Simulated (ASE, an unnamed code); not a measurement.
A thermal frame of CoSi2, cell Co32Si64, first heated far above this temperature, then brought to it [in the CHGNet run: it was liquid; mean temperature 2095 K (target 2000 K); density 4.31 g/cm³, volume +15 % from the start crystal's; mean pressure -0.6 GPa against a target of 0], from MD with the machine-learned potential CHGNet 0.3.0 in ASE at 2000 K. These are PBE (plane waves, PAW; the unnamed code) values and carry that method's errors.

```json
{
  "plane_wave_cutoff": "420 eV",
  "k-points": "one point, (1/4, 1/4, 1/4)",
  "Fermi-Dirac width": "0.172 eV",
  "spin": "not polarised; no spin-orbit coupling"
}
```

A check of the k-sampling: on the last frame of the same run a denser mesh moved the PBE forces by 0.034 eV/Å rms, the static pressure by 0.00 GPa and the free energy by 0 meV/atom.

```xyz
96
Lattice="11.2343 0.0000 0.0000 0.0000 11.2343 0.0000 0.0000 0.0000 11.2343" Properties=species:S:1:pos:R:3 pbc="T T T"
Co    -0.6436    -0.7600     1.4259
Si    -1.3963     7.1617    -0.4538
Si     4.2392     0.6942     1.6045
Co     1.1481     3.2370     3.1972
Si     0.8110     0.8766     2.8736
Si     0.9833     4.4594     1.5599
Co     1.9865    -0.7452     3.6024
Si     2.8611     2.7869     1.2582
Si     0.3078     4.7722    -2.0140
Co     3.1715     1.2285    -2.3174
Si     6.9504     1.5742     6.2876
Si     4.4265     6.5751     6.3991
Co    -1.1052     3.6827     2.2960
Si    -0.5192     3.5522    11.2498
Si     4.4616     2.7583    10.1932
Co     0.1344     3.6595     7.1702
Si     1.2699    -0.3337     8.2661
Si    -1.6596     4.7039     7.3355
Co     3.8499    -2.3170    11.7628
Si     6.1279     1.0437     3.8428
Si     4.6142     1.0623     6.7137
Co     3.8303     2.5423     3.0565
Si     6.2139    -0.0877    10.3958
Si     1.8799     4.6123     6.6264
Co     1.9370     6.2349    -0.3538
Si     3.3005     9.9968     5.7039
Si     0.8964     9.6288     5.3287
Co    -0.5065    11.3948     4.9760
Si     1.7160    10.4213     1.2466
Si     3.5703     8.8622     3.1574
Co     3.0237     4.6351     2.7252
Si     2.3582     8.9620    -1.1429
Si     8.1714     7.3036     2.1901
Co     0.3887     8.9689    -0.0838
Si     5.0284     4.1691     4.1475
Si     7.7804     9.5975     5.1216
Co     4.1901     6.7133     3.9774
Si     2.2452     7.3104     6.8990
Si     0.9958     7.2125     9.0756
Co     0.7976     8.8056     7.3069
Si     1.7248     6.1044     3.8765
Si    -1.5219    13.7724     9.0692
Co     2.7078     2.3326     6.6766
Si     0.1287    11.4040    10.5740
Si     4.2550     4.4204     6.8962
Co     4.1558    11.3789     3.9186
Si     3.7234     6.6758    11.7567
Si     3.6287     5.1046     9.8528
Co     2.2635     3.6945    -0.5460
Si     9.9794     5.9085     1.5377
Si     8.4672     0.7433     5.0190
Co     7.7545     1.5732     2.5571
Si     3.9247    -0.1340    -0.5589
Si     6.1375     2.0643     0.8506
Co    12.2285    -2.9070     2.9581
Si    10.6938     4.0382     4.2004
Si    12.7079     2.7521    -2.5414
Co     7.9517     1.5924    -0.9859
Si     7.2605    -0.3822     1.3898
Si     7.6373     3.0366     4.0526
Co     6.3148    -2.4208     7.2851
Si     7.3017     3.3959     9.6863
Si     7.4968    -0.9579     8.6812
Co     5.9261     1.4005     8.8467
Si     6.6579     5.6620     4.4459
Si     9.6752     6.4447     4.8130
Co     9.7409     0.1339     9.0370
Si    11.0511     6.8739     6.5423
Si    13.8422     1.4266     4.4832
Co     7.2809     4.9974     6.5742
Si     9.5002     1.7786    11.8862
Si     8.1155     5.7684     9.2669
Co     5.6313     4.2347    -0.1399
Si     5.9123     9.7534     3.2380
Si     5.9865     7.3668    -2.3383
Co     5.3430     7.7330     2.0940
Si     7.5223     4.7409     2.1263
Si     4.3025     9.3324    -2.3773
Co     8.0631     6.0998     0.0831
Si     6.5482     7.9321     0.3189
Si    11.8163     7.2406     0.8979
Co     8.2701     7.9947    -1.7075
Si     9.6614     8.7449     3.1592
Si     9.7451    11.9178     3.0869
Co     7.9003     7.4926     4.5669
Si     4.9996     5.5755    13.2451
Si     5.6626     8.1076     4.9453
Co     3.1750     6.9788     8.9683
Si     6.1863     3.3688     7.4818
Si     8.2323     7.2681     7.1463
Co    10.2409     7.1983     8.4192
Si    11.4540    13.0233     5.8512
Si    10.6183    10.6282     6.9108
Co     5.7638    10.7305     5.7785
Si    10.7295     9.3034     9.1038
Si     9.1949     9.5618    11.4351
```

Task: Give the forces on atoms 2, 43, 66, 75, 76, 78 (eV/Å), the static pressure (no kinetic part).

Result: 
```
atom             Fx Fy Fz
----  -------------------
Si2    1.291 0.856 -1.048
Co43  -1.018 0.538 -0.425
Si66  1.630 -1.763 -0.692
Si75  -0.586 -0.617 0.486
Co76    0.005 1.202 0.394
Si78  0.895 -0.341 -0.845
```
static pressure (no kinetic part): 1.16 GPa
